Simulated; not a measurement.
## Hypothetical P6_3/mmc SnSe2, pressure series

Base system: SnSe₂ in the 2H-MoS2 type structure (space group P6_3/mmc, No. 194; a = 3.769 Å, c = 11.291 Å; a hypothetical phase, not in the database extracts checked; MoS2-like layers stacked along the Cartesian z axis, but drawn close together on relaxation, with short Se–Se contacts between them, so this is no longer a typical van der Waals layered crystal).

Cell and atoms are relaxed at each pressure.

Calculations: plane-wave PAW DFT at the PBEsol-D3(BJ) level (unnamed code 420 eV), no SOC, earlier PAW set.

Notes on the quantities. enthalpy: H = E + PV relative to the base's energy.

```csv
variant,enthalpy,shortest interatomic distance
base,–,2.779 Å
pressure 0.3 GPa,+0.04 eV/atom,2.776 Å
pressure 0.7 GPa,+0.10 eV/atom,[?]
pressure 1.5 GPa,+0.21 eV/atom,[?]
pressure 3 GPa,+0.42 eV/atom,2.751 Å
pressure 5 GPa,+0.70 eV/atom,2.735 Å
pressure 7.5 GPa,+1.03 eV/atom,2.717 Å
pressure 10 GPa,+1.36 eV/atom,2.701 Å
```

Fill in the withheld entries from the trend.


- pressure 0.7 GPa, shortest interatomic distance: 2.772 Å
- pressure 1.5 GPa, shortest interatomic distance: 2.765 Å

Load acts through the strain it causes; cell and atoms are relaxed under it. No phonon test of stability was made. No other phases were tried under pressure. All final runs are without spin polarisation.
